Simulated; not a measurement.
## (GaSb)1/(InAs)5 zinc blende (001) superlattice on InP

A (001) superlattice of 1 double layers of GaSb and 5 of InAs (both in the zinc blende type), in-plane lattice that of InP; the cell holds Ga1Sb1In5As5; its two interfaces are unlike, and offsets are their mean.

The numbers are results of PBE (plane waves to 420 eV, PAW), not measurements. Spin–orbit coupling is left out; with elements this heavy it can move edges by tenths of an eV. Its k-point mesh 7×7×2, Fermi–Dirac width 0.01 eV.

The period is 19.27 Å and the in-plane lattice vector is 4.215 Å. The strain of bulk GaSb held on this lattice, in plane and along the normal comes out as -4.09 %, then +3.34 % and the strain of bulk InAs held on this lattice, in plane and along the normal comes out as -3.66 %, then +3.74 %. The PBE gap of the superlattice over the mesh and listed points off it is under 0.05 eV.

```yaml
crystal:
  lattice:
    - [4.21475, 0.00000, 0.00000]
    - [0.00000, 4.21475, 0.00000]
    - [0.00000, 0.00000, 19.27342]
  atoms:
    - { symbol: Ga, position: [0.00000, 0.00000, 0.99109] }
    - { symbol: Sb, position: [0.50000, 0.00000, 0.07378] }
    - { symbol: In, position: [0.50000, 0.50000, 0.16924] }
    - { symbol: As, position: [0.00000, 0.50000, 0.25221] }
    - { symbol: In, position: [0.00000, 0.00000, 0.33577] }
    - { symbol: As, position: [0.50000, 0.00000, 0.41888] }
    - { symbol: In, position: [0.50000, 0.50000, 0.50224] }
    - { symbol: As, position: [0.00000, 0.50000, 0.58540] }
    - { symbol: In, position: [0.00000, 0.00000, 0.66869] }
    - { symbol: As, position: [0.50000, 0.00000, 0.75189] }
    - { symbol: In, position: [0.50000, 0.50000, 0.83508] }
    - { symbol: As, position: [0.00000, 0.50000, 0.91907] }
```
